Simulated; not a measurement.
Start of a relaxation of Ru 2H with hex-E stacking, 9 layers:

```yaml
crystal:
  lattice:
    - [2.72237, 0.00000, 0.00000]
    - [-1.36118, 2.35764, 0.00000]
    - [0.00000, 0.00000, 19.30829]
  atoms:
    - { symbol: Ru, position: [0.00000, 0.00000, 0.00000] }
    - { symbol: Ru, position: [0.33333, 0.66667, 0.11111] }
    - { symbol: Ru, position: [0.00000, 0.00000, 0.22222] }
    - { symbol: Ru, position: [0.33333, 0.66667, 0.33333] }
    - { symbol: Ru, position: [0.00000, 0.00000, 0.44444] }
    - { symbol: Ru, position: [0.33333, 0.66667, 0.55556] }
    - { symbol: Ru, position: [0.00000, 0.00000, 0.66667] }
    - { symbol: Ru, position: [0.33333, 0.66667, 0.77778] }
    - { symbol: Ru, position: [0.66667, 0.33333, 0.88889] }
```

Calculation: PBE (plane waves to 420 eV, PAW). Spin–orbit coupling is left out; the runs are not spin-polarised. Its k-point mesh 21×21×3, Fermi–Dirac width 0.05 eV.

Held fixed: cell quantities a, b, gamma; free forces relaxed under 0.01 eV/Å.

Task: What does it relax into, and how much energy is released?

Result: The energy falls by 0.043 eV, and the end has space group P-3m1, which the start had and the run cannot lower.

```yaml
crystal:
  lattice:
    - [2.72237, 0.00000, 0.00000]
    - [-1.36118, 2.35764, 0.00000]
    - [0.00000, 0.00000, 19.43666]
  atoms:
    - { symbol: Ru, position: [0.00000, 0.00000, 0.00218] }
    - { symbol: Ru, position: [0.33333, 0.66667, 0.11359] }
    - { symbol: Ru, position: [0.00000, 0.00000, 0.22296] }
    - { symbol: Ru, position: [0.33333, 0.66667, 0.33349] }
    - { symbol: Ru, position: [0.00000, 0.00000, 0.44428] }
    - { symbol: Ru, position: [0.33333, 0.66667, 0.55482] }
    - { symbol: Ru, position: [0.00000, 0.00000, 0.66419] }
    - { symbol: Ru, position: [0.33333, 0.66667, 0.77560] }
    - { symbol: Ru, position: [0.66667, 0.33333, 0.88889] }
```
